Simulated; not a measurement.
The complex Se vacancy + Se vacancy (second shell) in monolayer 1H MoSe2 (the Se site; Se 3.34 Å away, along c) and its isolated parts, neutral cells.

The numbers are results of PBE, PAW (plane waves to 420 eV), not measurements. Set-up: 48-site cell; 3×3×1 Γ-centred k-points; finite-size errors of tenths of an eV.

| defect | charge | E_f, elements as references (eV) |
|---|---|---|
| Se vacancy | 0 | 2.63 |
| Se vacancy | 0 | 2.63 |

Question: Is the neutral complex bound against two isolated neutral vacancies in this cell, and by how much?

Answer: The neutral complex has E_f = 5.00 eV: 2.63 + 2.63 − (5.00) = 0.26 eV, bound in this cell, though by no more than the finite-size errors.
